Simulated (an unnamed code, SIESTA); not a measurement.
## GaN (P6_3mc, 4 atoms in the cell) computed with different codes at matched settings

Self-consistent single point.

```xyz
4
Lattice="3.1204 0.0000 0.0000 -1.5602 2.7023 0.0000 0.0000 0.0000 5.0807" Properties=species:S:1:pos:R:3 pbc="T T T"
Ga     1.5602     0.9008     2.5357
Ga     0.0000     1.8015     5.0760
N      1.5602     0.9008     4.4503
N      0.0000     1.8015     1.9099
```

Shared settings, as the unnamed code writes them: kpoints.mp_grid.grid = 10 10 5; magnetization.spin_orbit = true; scf.occupations.method = fixed. Potentials and cutoffs stand in the table.

```
code                                                                                                                                                         model  pressure (GPa)  largest force (eV/Å)  gap on the mesh (eV)       cutoff
------  ----------------------------------------------------------------------------------------------------------------------------------------------------------  --------------  --------------------  --------------------  -----------
SIESTA  GGA PBE with spin-orbit coupling, numerical atomic orbitals DZP, PseudoDojo PBE fully relativistic norm-conserving potentials (rewritten from UPF to PSML)               –                 0.032                 2.416  grid 400 Ry
unnamed                                                                                                            PBE with spin-orbit coupling, default PAW files           19.18                 0.020                 2.331      default
```

A dash marks a value that a program does not give, or that is left out as unsure.

Gaps are read on the mesh. The unnamed-code pressure is given without the Pulay correction for the finite plane-wave cutoff; with it, the pressure is 19.73 GPa.

The spread over the programs that give each value: largest force within 0.012 eV/Å; gap on the mesh within 0.085 eV.

SIESTA uses small atom-centred bases, whose incompleteness enters pressures, forces and empty levels differently from a plane-wave cutoff.

The starting cell comes from a database of computed structures (which also holds hypothetical and non-ambient phases and stackings), without a prior relaxation at this level. Its lattice was rescaled by a random factor within 2.5 % of one.

Keys are those of the unnamed code.
